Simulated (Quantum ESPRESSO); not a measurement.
Output of a Quantum ESPRESSO run (abridged):

```
     Message from routine setup:
     using ibrav=0 with symmetry is DISCOURAGED, use correct ibrav instead
     G-vector sticks info
     --------------------
     sticks:   dense  smooth     PW     G-vecs:    dense   smooth      PW
     Sum        2825    1413    413                94407    33447    5337

     bravais-lattice index     =            0
     lattice parameter (alat)  =      11.6578  a.u.
     unit-cell volume          =     976.9210 (a.u.)^3
     number of atoms/cell      =           10
     number of atomic types    =            2
     number of electrons       =        92.00
     number of Kohn-Sham states=           55
     kinetic-energy cutoff     =      40.0000  Ry
     charge density cutoff     =     320.0000  Ry
     scf convergence threshold =      1.0E-10
     mixing beta               =       0.4000
     number of iterations used =            8  plain     mixing
     Exchange-correlation= SLA  PW   PSX  PSC
                           (   1   4  10   8   0   0   0)

     crystal axes: (cart. coord. in units of alat)
               a(1) = (   0.457952   0.264399   0.848748 )
               a(2) = (  -0.457952   0.264399   0.848748 )
               a(3) = (   0.000000  -0.528797   0.848748 )

     reciprocal axes: (cart. coord. in units 2 pi/alat)
               b(1) = (  1.091818  0.630362  0.392735 )
               b(2) = ( -1.091818  0.630362  0.392735 )
               b(3) = (  0.000000 -1.260723  0.392735 )

     ./zr_pbesol_v1.uspp.F.UPF
     Pseudo is Ultrasoft + core correction, Zval = 12.0
     Using radial grid of  887 points,  6 beta functions with:
     Q(r) pseudized with  6 coefficients,  rinner =    1.200   1.200   1.200
                                                       1.200   1.200

     ./n_pbesol_v1.2.uspp.F.UPF
     Pseudo is Ultrasoft + core correction, Zval =  5.0
     Using radial grid of  729 points,  4 beta functions with:
     Q(r) pseudized with  8 coefficients,  rinner =    0.900   0.900   0.900

     atomic species   valence    mass     pseudopotential
     Zr               12.00    91.22400     Zr( 1.00)
     N                 5.00    14.00700     N ( 1.00)

     12 Sym. Ops., with inversion, found ( 6 have fractional translation)

   Cartesian axes

     site n.     atom                  positions (alat units)
         1        Zr     tau(   1) = (   0.1600999  -0.2643985   1.0609354  )
         2        Zr     tau(   2) = (  -0.1600999   0.2643985   1.4853095  )
         3        Zr     tau(   3) = (   0.1489259   0.2708499   1.0609354  )
         4        Zr     tau(   4) = (  -0.1489259  -0.2708499   1.4853095  )
         5        Zr     tau(   5) = (  -0.3090258  -0.0064513   1.0609354  )
         6        Zr     tau(   6) = (   0.3090258   0.0064513   1.4853095  )
         7        N      tau(   7) = (   0.0000000   0.0000000   0.8619548  )
         8        N      tau(   8) = (   0.0000000   0.0000000   1.6842900  )
         9        N      tau(   9) = (   0.0000000   0.0000000   0.4111676  )
        10        N      tau(  10) = (   0.0000000   0.0000000   2.1350772  )

     number of k points=    13  Fermi-Dirac smearing, width (Ry)=  0.0037
                       cart. coord. in units 2pi/alat
        k(    1) = (   0.0000000   0.0000000   0.0000000), wk =   0.0312500
        k(    2) = (   0.0000000  -0.3151808   0.0981838), wk =   0.1875000
        k(    3) = (   0.0000000   0.6303615  -0.1963676), wk =   0.0937500
   [... 10 lines left out ...]

     Dense  grid:    94407 G-vectors     FFT dimensions: (  72,  72,  72)

     Smooth grid:    33447 G-vectors     FFT dimensions: (  48,  48,  48)

     Initial potential from superposition of free atoms

     starting charge      91.9881, renormalised to      92.0000

     negative rho (up, down):  3.629E-01 0.000E+00

     Self-consistent Calculation

     iteration #  1     ecut=    40.00 Ry     beta= 0.40
     Davidson diagonalization with overlap
     ethr =  1.00E-02,  avg # of iterations =  2.0

     negative rho (up, down):  3.671E-01 0.000E+00

     total energy              =    -675.54356029 Ry
     estimated scf accuracy    <       2.37468965 Ry

     iteration #  2     ecut=    40.00 Ry     beta= 0.40
     Davidson diagonalization with overlap
     ethr =  2.58E-03,  avg # of iterations =  3.1

     negative rho (up, down):  3.697E-01 0.000E+00

     total energy              =    -676.22886788 Ry
     estimated scf accuracy    <       0.64452953 Ry

     iteration #  3     ecut=    40.00 Ry     beta= 0.40
     Davidson diagonalization with overlap
     ethr =  7.01E-04,  avg # of iterations =  2.1

     negative rho (up, down):  3.734E-01 0.000E+00

     total energy              =    -676.31171150 Ry
     estimated scf accuracy    <       0.02444469 Ry

   [... 9 blocks of this kind left out ...]

     iteration # 13     ecut=    40.00 Ry     beta= 0.40
     Davidson diagonalization with overlap
     ethr =  1.49E-12,  avg # of iterations =  3.1

     negative rho (up, down):  3.760E-01 0.000E+00

     total energy              =    -676.32041592 Ry
     estimated scf accuracy    <          5.2E-10 Ry

     iteration # 14     ecut=    40.00 Ry     beta= 0.40
     Davidson diagonalization with overlap
     ethr =  5.63E-13,  avg # of iterations =  2.0

     negative rho (up, down):  3.760E-01 0.000E+00

     End of self-consistent calculation

          k = 0.0000 0.0000 0.0000 (  4171 PWs)   bands (ev):

   -32.9698 -32.8238 -32.8044 -32.8044 -32.7944 -32.7944 -11.7734 -11.5252
   -11.3913 -11.3913 -11.2699 -11.2699 -11.2117 -11.1357 -11.0695 -10.7825
   -10.7825 -10.7819 -10.7819 -10.6987 -10.6987 -10.5984 -10.5984 -10.5930
     0.4031   1.3370   1.6724   2.2071   9.2840   9.7721   9.7721  10.6899
    10.6899  11.0176  12.0247  12.0247  12.0540  12.2013  12.2013  12.5251
    12.8766  15.3035  15.3035  15.5991  15.7305  15.7305  16.1911  16.4178
    16.4178  16.4624  16.8698  16.8698  17.4435  17.4435  18.7106

          k = 0.0000-0.3152 0.0982 (  4162 PWs)   bands (ev):

   -32.9450 -32.8305 -32.8145 -32.8102 -32.7995 -32.7925 -11.6918 -11.6068
   -11.4976 -11.3833 -11.3113 -11.1532 -11.0231 -10.9806 -10.9744 -10.8761
   -10.8497 -10.8109 -10.7865 -10.7566 -10.7355 -10.6956 -10.6208 -10.6190
     0.6733   1.3732   1.5492   1.9924   9.6909   9.9794  10.0595  10.4996
    10.8643  10.8852  11.4596  11.6570  11.8828  12.1660  12.1970  12.2387
    13.4898  14.6905  14.8137  15.0420  15.3091  15.3914  16.2511  16.2958
    16.6725  16.7705  17.4394  17.8098  18.0413  18.0675  18.4196

   [... 11 blocks of this kind left out ...]

     the Fermi energy is    15.5951 ev

!    total energy              =    -676.32041592 Ry
     estimated scf accuracy    <          1.8E-11 Ry
     smearing contrib. (-TS)   =      -0.00201726 Ry
     internal energy E=F+TS    =    -676.31839866 Ry

     The total energy is F=E-TS. E is the sum of the following terms:
     one-electron contribution =     -75.90750030 Ry
     hartree contribution      =      87.94720977 Ry
     xc contribution           =    -127.78747850 Ry
     ewald contribution        =    -560.57062963 Ry

     convergence has been achieved in  14 iterations

     negative rho (up, down):  3.760E-01 0.000E+00

     Forces acting on atoms (cartesian axes, Ry/au):

     atom    1 type  1   force =     0.00435249   -0.00000000    0.00000000
     atom    2 type  1   force =    -0.00435249    0.00000000   -0.00000000
     atom    3 type  1   force =    -0.00217625    0.00376937   -0.00000000
     atom    4 type  1   force =     0.00217625   -0.00376937    0.00000000
     atom    5 type  1   force =    -0.00217625   -0.00376937   -0.00000000
     atom    6 type  1   force =     0.00217625    0.00376937    0.00000000
     atom    7 type  2   force =    -0.00000000    0.00000000    0.00223386
     atom    8 type  2   force =     0.00000000    0.00000000   -0.00223386
     atom    9 type  2   force =    -0.00000000    0.00000000   -0.00223386
     atom   10 type  2   force =     0.00000000    0.00000000    0.00223386

     Total force =     0.011560     Total SCF correction =     0.000004

     negative rho (up, down):  3.760E-01 0.000E+00
          total   stress  (Ry/bohr**3)                   (kbar)     P=      -54.60
  -0.00036764  -0.00000000   0.00000000          -54.08       -0.00        0.00
  -0.00000000  -0.00036764   0.00000000           -0.00      -54.08        0.00
  -0.00000000   0.00000000  -0.00037815           -0.00        0.00      -55.63

   JOB DONE.
```

Q: Reconstruct the input of this run.

A: Other spellings and defaults could give the same log, and not every line can be read from it. The input that was run (DFT, PBEsol, plane waves, GBRV 1.5 ultrasoft (PBESOL) pseudopotentials):

```fortran
&control
    calculation = 'scf',
    prefix = 'scf',
    outdir = './work',
    pseudo_dir = './',
    tprnfor = .true.,
    tstress = .true.,
/
&system
    ibrav = 0,
    nat = 10,
    ntyp = 2,
    ecutwfc = 40,
    ecutrho = 320,
    occupations = 'smearing',
    smearing = 'fd',
    degauss = 0.0036749,
/
&electrons
    conv_thr = 1.0d-10,
    mixing_beta = 0.4,
/
ATOMIC_SPECIES
Zr    91.2240  zr_pbesol_v1.uspp.F.UPF
N     14.0070  n_pbesol_v1.2.uspp.F.UPF
ATOMIC_POSITIONS alat
Zr    0.160099915   -0.264398538    1.060935358
Zr   -0.160099915    0.264398538    1.485309501
Zr    0.148925893    0.270849862    1.060935358
Zr   -0.148925893   -0.270849862    1.485309501
Zr   -0.309025808   -0.006451324    1.060935358
Zr    0.309025808    0.006451324    1.485309501
N     0.000000000    0.000000000    0.861954809
N     0.000000000    0.000000000    1.684290049
N     0.000000000    0.000000000    0.411167620
N     0.000000000    0.000000000    2.135077239
K_POINTS automatic
4 4 4  0 0 0
CELL_PARAMETERS angstrom
   2.825124989     1.631086673     5.235967000
  -2.825124989     1.631086673     5.235967000
   0.000000000    -3.262173346     5.235967000
```

The starting cell comes from a database of computed structures (which also holds hypothetical and non-ambient phases and stackings), without a prior relaxation at this level. With a pressure of about -5 GPa the cell is away from its equilibrium volume at this level.
